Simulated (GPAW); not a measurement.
## How far to go with the plane-wave cutoff: Y (P-3m1, 2 atoms in the cell)

```xyz
2
Lattice="1.8195 -3.1515 0.0000 1.8195 3.1515 0.0000 0.0000 0.0000 5.7128" Properties=species:S:1:pos:R:3 pbc="T T T"
Y      1.8195     1.0505     1.4782
Y      1.8195    -1.0505     4.2846
```

Method of the run: PBE, GPAW PAW datasets PBE (gpaw-data 1.0.1) (plane waves; GPAW).

Base settings: mode = pw; ecut = 600 eV; xc = PBE; kpts = 4 4 2; mesh shift (steps) = 0 0 0; occupations.name = methfessel-paxton; occupations.width = 0.1 eV; occupations.order = 0; nbands = -10; symmetry.symmorphic = false.

The second cell is the first with its lattice scaled by 0.98.

The mesh stays at the base's, so the ladder's end is converged at best in this setting alone.

Only quantities that move along the ladder and can be compared are tabulated.

The count of work is k-points × plane waves × bands × iterations; it is no time. 

The starting cell has typed, rounded lattice constants, without a prior relaxation at this level. Its lattice was rescaled by up to half a per cent. One atom was moved a little off its site on purpose. Without a gap this mesh is coarse (it stands for a supercell whose shortest vector is 11 Å).

Steps (ecut): 210 eV; 240 eV; 270 eV; 300 eV; 330 eV; 360 eV; 420 eV; 480 eV; 540 eV; 600 eV; 660 eV; 720 eV; 810 eV; 900 eV; 1050 eV; 1200 eV; 1440 eV.

Q: What is the coarsest ecut that holds the pressure within 0.05 GPa of the last step, with all finer ones?

A: 600 eV, at 0.27 of the last step's count of work; the step before is off by 0.11 GPa.

Q: What is the coarsest ecut that holds the energy of the compressed cell less the first within 1 meV/atom of the last step, with all finer ones?

A: 270 eV, at 0.076 of the last step's count of work; the step before is off by 1.9 meV/atom.

Q: What is the coarsest ecut that holds the free energy within 5 meV/atom of the last step, with all finer ones?

A: 540 eV, at 0.23 of the last step's count of work; the step before is off by 7.1 meV/atom.

| ecut | free energy less the last step's (meV/atom) | energy of the compressed cell less the first (meV/atom) | pressure (GPa) | count of work / last |
|---|---|---|---|---|
| 210 eV | 309.35 | 20.35 | -2.52 | 0.055 |
| 240 eV | 172.24 | 31.80 | -1.52 | 0.064 |
| 270 eV | 96.22 | 30.72 | -0.44 | 0.076 |
| 300 eV | 59.98 | 29.42 | 0.24 | 0.088 |
| 330 eV | 41.29 | 30.33 | 0.59 | 0.096 |
| 360 eV | 30.58 | 30.16 | 0.73 | 0.14 |
| 420 eV | 16.15 | 29.94 | 0.81 | 0.16 |
| 480 eV | 7.09 | 29.87 | 0.89 | 0.19 |
| 540 eV | 2.52 | 29.95 | 0.98 | 0.23 |
| 600 eV | 0.78 | 29.93 | 1.04 | 0.27 |
| 660 eV | 0.21 | 29.95 | 1.08 | 0.31 |
| 720 eV | 0.04 | 29.96 | 1.09 | 0.35 |
| 810 eV | -0.01 | 29.96 | 1.09 | 0.42 |
| 900 eV | 0.00 | 29.95 | 1.09 | 0.49 |
| 1050 eV | 0.00 | 29.95 | 1.09 | 0.62 |
| 1200 eV | 0.00 | 29.95 | 1.09 | 0.76 |
| 1440 eV | 0.00 | 29.95 | 1.09 | 1.0 |

The energy difference between the two cells stays within 1 meV/atom of the last step's from 270 eV on, the total only from 600 eV on: much of the error is common to both cells and cancels.

At the lowest cutoff the pressure lies 3.6 GPa under the last step's, the usual sign of Pulay stress in an incomplete plane-wave basis.
